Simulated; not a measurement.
AlP (F-43m), PBEsol with spin-orbit coupling, rigid bands: Condition of this run: hydrostatic pressure 10 GPa (the target of the relaxation). band gap 1.23 eV, N_c = 1.51e19 cm⁻³ and N_v = 5.84e19 cm⁻³ at 300 K, conductivity masses of 0.313 mₑ (electrons) and 0.656 mₑ (holes). Take k_BT = 0.02585 eV.

Task: What built-in voltage has an abrupt junction with N_A = 1e16 and N_D = 1e17 cm⁻³, all dopants ionised?

Result: V_bi = E_g/e − (k_BT/e) ln(N_c N_v/(N_A N_D)) = 1.23 − 0.02585 × 13.69 = 0.88 V. It follows the computed gap one for one.

Task: What thermal injection velocity √(2k_BT/πm) limits a ballistic channel?

Result: 9.62e6 cm/s for electrons and 6.64e6 cm/s for holes, a ratio of √(m_h/m_e) = 1.45, for dilute carriers.

Task: A film of it is 2 nm thick. Estimate the confinement energies in an infinite well.

Result: ħ²π²/(2m t²) = 0.376 eV·nm²/(m/mₑ × t²) gives 300 meV for electrons and 143 meV for holes, so the gap would widen to about 1.67 eV. Finite barriers and nonparabolic bands lower this, and with several valleys or bands the heaviest mass along the normal sets the lowest level, not this average.

Rigid, parabolic bands with the computed gap; masses take one relaxation time for all states.
